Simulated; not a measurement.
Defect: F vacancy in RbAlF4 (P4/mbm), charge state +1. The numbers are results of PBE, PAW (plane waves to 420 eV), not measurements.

Cell of 96 host sites held at the relaxed PBE lattice; the Γ point alone; Fermi-Dirac width 0.01 eV, spin-restricted; finite-size errors left in. Energies are static. The charge state is imposed; whether it is stable for some Fermi level was not computed. Forms of the defect that were not tried may lie lower.

Barriers: single points on a 2×2×2 k-point mesh shifted by half a step at the bands' geometries.

Relaxed starting cell (atoms counted from 1):

```yaml
crystal:
  lattice:
    - [10.44616, 0.00000, 0.00000]
    - [0.00000, 10.44616, 0.00000]
    - [0.00000, 0.00000, 12.83339]
  atoms:
    - { symbol: Rb, position: [0.24999, 0.98945, 0.26318] }
    - { symbol: Rb, position: [0.25016, 0.99708, 0.74214] }
    - { symbol: Rb, position: [0.24989, 0.50990, 0.25423] }
    - { symbol: Rb, position: [0.24917, 0.50262, 0.73445] }
    - { symbol: Rb, position: [0.74976, 0.99671, 0.24514] }
    - { symbol: Rb, position: [0.74927, 0.00038, 0.74747] }
    - { symbol: Rb, position: [0.75021, 0.50321, 0.25368] }
    - { symbol: Rb, position: [0.74994, 0.49940, 0.75508] }
    - { symbol: Rb, position: [0.98932, 0.25001, 0.26414] }
    - { symbol: Rb, position: [0.99715, 0.24913, 0.74247] }
    - { symbol: Rb, position: [0.99674, 0.75044, 0.24463] }
    - { symbol: Rb, position: [0.00030, 0.74994, 0.74735] }
    - { symbol: Rb, position: [0.50976, 0.24978, 0.25334] }
    - { symbol: Rb, position: [0.50261, 0.25049, 0.73376] }
    - { symbol: Rb, position: [0.50331, 0.74960, 0.25411] }
    - { symbol: Rb, position: [0.49928, 0.74943, 0.75538] }
    - { symbol: Al, position: [0.25127, 0.25092, 0.98126] }
    - { symbol: Al, position: [0.24954, 0.24966, 0.49258] }
    - { symbol: Al, position: [0.24997, 0.75007, 0.00128] }
    - { symbol: Al, position: [0.24970, 0.74965, 0.49943] }
    - { symbol: Al, position: [0.75010, 0.24989, 0.00117] }
    - { symbol: Al, position: [0.74958, 0.24978, 0.49938] }
    - { symbol: Al, position: [0.75004, 0.74997, 0.99628] }
    - { symbol: Al, position: [0.74963, 0.74971, 0.50099] }
    - { symbol: Al, position: [0.00037, 0.00083, 0.00256] }
    - { symbol: Al, position: [0.99867, 0.99888, 0.49872] }
    - { symbol: Al, position: [0.00088, 0.49955, 0.00263] }
    - { symbol: Al, position: [0.99897, 0.50073, 0.49846] }
    - { symbol: Al, position: [0.49915, 0.00017, 0.00228] }
    - { symbol: Al, position: [0.50047, 0.99895, 0.49828] }
    - { symbol: Al, position: [0.50006, 0.49952, 0.00154] }
    - { symbol: Al, position: [0.50046, 0.50037, 0.49790] }
    - { symbol: F, position: [0.24599, 0.24690, 0.63125] }
    - { symbol: F, position: [0.25525, 0.75344, 0.14008] }
    - { symbol: F, position: [0.25504, 0.75326, 0.63806] }
    - { symbol: F, position: [0.75429, 0.25365, 0.13998] }
    - { symbol: F, position: [0.75398, 0.25396, 0.63800] }
    - { symbol: F, position: [0.74519, 0.74604, 0.13449] }
    - { symbol: F, position: [0.74518, 0.74644, 0.63978] }
    - { symbol: F, position: [0.25258, 0.25207, 0.35066] }
    - { symbol: F, position: [0.25427, 0.25367, 0.84844] }
    - { symbol: F, position: [0.24429, 0.74605, 0.36062] }
    - { symbol: F, position: [0.24489, 0.74674, 0.86275] }
    - { symbol: F, position: [0.74516, 0.24555, 0.36057] }
    - { symbol: F, position: [0.74576, 0.24645, 0.86264] }
    - { symbol: F, position: [0.75396, 0.75306, 0.36189] }
    - { symbol: F, position: [0.75515, 0.75434, 0.85792] }
    - { symbol: F, position: [0.99325, 0.99307, 0.36012] }
    - { symbol: F, position: [0.00910, 0.00551, 0.86466] }
    - { symbol: F, position: [0.00135, 0.50808, 0.35983] }
    - { symbol: F, position: [0.01519, 0.49087, 0.86527] }
    - { symbol: F, position: [0.50618, 0.00111, 0.35956] }
    - { symbol: F, position: [0.49243, 0.01800, 0.86513] }
    - { symbol: F, position: [0.50006, 0.49795, 0.35904] }
    - { symbol: F, position: [0.48467, 0.48551, 0.86454] }
    - { symbol: F, position: [0.00304, 0.00504, 0.14085] }
    - { symbol: F, position: [0.00483, 0.00520, 0.63741] }
    - { symbol: F, position: [0.99568, 0.49680, 0.14068] }
    - { symbol: F, position: [0.99730, 0.49275, 0.63723] }
    - { symbol: F, position: [0.49677, 0.99406, 0.14027] }
    - { symbol: F, position: [0.49422, 0.99779, 0.63712] }
    - { symbol: F, position: [0.50439, 0.50499, 0.13947] }
    - { symbol: F, position: [0.49990, 0.50210, 0.63686] }
    - { symbol: F, position: [0.11990, 0.35386, 0.01549] }
    - { symbol: F, position: [0.10791, 0.35790, 0.49101] }
    - { symbol: F, position: [0.11120, 0.86251, 0.00408] }
    - { symbol: F, position: [0.10804, 0.85794, 0.50075] }
    - { symbol: F, position: [0.60984, 0.36065, 0.00288] }
    - { symbol: F, position: [0.60719, 0.35724, 0.50009] }
    - { symbol: F, position: [0.60989, 0.86186, 0.99332] }
    - { symbol: F, position: [0.60725, 0.85716, 0.49976] }
    - { symbol: F, position: [0.38047, 0.14608, 0.01738] }
    - { symbol: F, position: [0.39120, 0.14161, 0.49325] }
    - { symbol: F, position: [0.38852, 0.63720, 0.00010] }
    - { symbol: F, position: [0.39148, 0.64154, 0.49674] }
    - { symbol: F, position: [0.89038, 0.13947, 0.00063] }
    - { symbol: F, position: [0.89200, 0.14222, 0.49787] }
    - { symbol: F, position: [0.89011, 0.63812, 0.99599] }
    - { symbol: F, position: [0.89196, 0.64223, 0.50280] }
    - { symbol: F, position: [0.14605, 0.11890, 0.00896] }
    - { symbol: F, position: [0.14130, 0.10796, 0.48768] }
    - { symbol: F, position: [0.13955, 0.60964, 0.00822] }
    - { symbol: F, position: [0.14229, 0.60723, 0.50549] }
    - { symbol: F, position: [0.63712, 0.11143, 0.00802] }
    - { symbol: F, position: [0.64147, 0.10800, 0.50503] }
    - { symbol: F, position: [0.63830, 0.61015, 0.98844] }
    - { symbol: F, position: [0.64224, 0.60731, 0.49573] }
    - { symbol: F, position: [0.35475, 0.38083, 0.01925] }
    - { symbol: F, position: [0.35757, 0.39126, 0.49656] }
    - { symbol: F, position: [0.36020, 0.89068, 0.99583] }
    - { symbol: F, position: [0.35730, 0.89202, 0.49261] }
    - { symbol: F, position: [0.86329, 0.38823, 0.99637] }
    - { symbol: F, position: [0.85785, 0.39151, 0.49240] }
    - { symbol: F, position: [0.86165, 0.89004, 0.00182] }
    - { symbol: F, position: [0.85713, 0.89202, 0.50669] }
```
Cell charge +1.

End state 1 differs by these moves (Å; atoms that move under 0.15 Å are left out):

| atom | element | Δx | Δy | Δz |
|---|---|---|---|---|
| 1 | Rb | 0.00 | 0.01 | -0.20 |
| 2 | Rb | 0.00 | 0.00 | 0.32 |
| 3 | Rb | 0.00 | 0.01 | -0.23 |
| 4 | Rb | 0.00 | 0.00 | 0.30 |
| 9 | Rb | 0.00 | 0.00 | -0.34 |
| 10 | Rb | 0.00 | 0.00 | 0.21 |
| 14 | Rb | 0.00 | 0.00 | 0.42 |
| 17 | Al | -0.02 | -0.01 | 0.34 |
| 18 | Al | 0.01 | -0.01 | 0.34 |
| 33 | F | 0.08 | -0.02 | 0.27 |
| 40 | F | -0.01 | -0.05 | -2.58 |
| 41 | F | -0.08 | 0.00 | 0.27 |
| 53 | F | 0.10 | -0.19 | -0.02 |
| 55 | F | 0.08 | 0.18 | -0.01 |
| 61 | F | -0.09 | 0.18 | -0.01 |
| 63 | F | -0.09 | -0.18 | -0.02 |
| 70 | F | -0.03 | -0.05 | 0.15 |
| 71 | F | 0.03 | 0.04 | 0.16 |
| 72 | F | 0.11 | -0.04 | -0.17 |
| 73 | F | -0.11 | 0.03 | -0.15 |
| 88 | F | 0.03 | 0.11 | -0.12 |
| 89 | F | -0.04 | -0.12 | -0.15 |

Estimate the forward and backward barriers to end state 1 that PBE, PAW returns for this input.

forward 0.83 eV, backward 0.83 eV; at the saddle point atom 40 has neighbours 2 Al at 3.33; 4 F at 3.46, F at 3.48; 4 Rb at 2.68 Å. The check of the saddle point's order was inconclusive, and it lies on a symmetry element of the cell, where a band can be held.
